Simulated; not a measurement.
Ta, response to strain

The parent structure is Ta in the bcc (W type) structure (space group Im-3m, No. 229; relaxed with 0.1 eV smearing).

```
CELL_PARAMETERS angstrom
     -1.62703     1.62703     1.62703
      1.62703    -1.62703     1.62703
      1.62703     1.62703    -1.62703
ATOMIC_POSITIONS crystal
  Ta 0.00000 0.00000 0.00000
```

Cartesian axes are those of the cell as printed.

Strains are applied to the cell and any free atomic positions relax.

Method: LDA, no SOC.

Candidates:
(a) tensor shear ε_xy = +1.43 %
(b) tensor shear ε_xy = +0.86 %
(c) tensor shear ε_xy = +0.57 %

Notes on the quantities. energy relative to the base: free energy F.

Q: Order them by energy relative to the base, highest first.

A: (a) tensor shear ε_xy = +1.43 % (+3.1 meV/atom), (b) tensor shear ε_xy = +0.86 % (+1.1 meV/atom), (c) tensor shear ε_xy = +0.57 % (+0.5 meV/atom)

Stability against distortions was not tested. All final runs are without spin polarisation.
